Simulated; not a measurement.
Start from V2O3 in the corundum structure (space group R-3c, No. 167; a = 4.775 Å, c = 14.229 Å (hexagonal axes); ferromagnetic).

Computed with PBEsol (PAW, scalar-relativistic without spin-orbit coupling).

For the base:

The band gap is zero and the volume per atom comes out as 9.36 Å³.

Now apply this change: full substitution V → Ta, then cell and atoms are relaxed.

Tabulated Pauling electronegativity and covalent radius: V 1.63, 1.53 Å; Ta 1.50, 1.70 Å.

Task: What does the calculation give for the band gap and volume per atom after the change?

Result: The band gap is still zero; the volume per atom rises by 2.00 Å³ (9.36 Å³ → 11.36 Å³).

The magnetic state is the one reached from the starting moments; the real material's order can differ, and small cells can't hold many antiferromagnetic ones. No phonon test of stability was made. As relaxed here, Ta2O3 is a hypothetical phase, not in the database extracts checked. No Hubbard U is applied, and correlation can decide whether such a compound is a metal. The base started in P-1 and relaxed to R-3c at this level. Spin-polarised in the final run: base; the other runs are not.
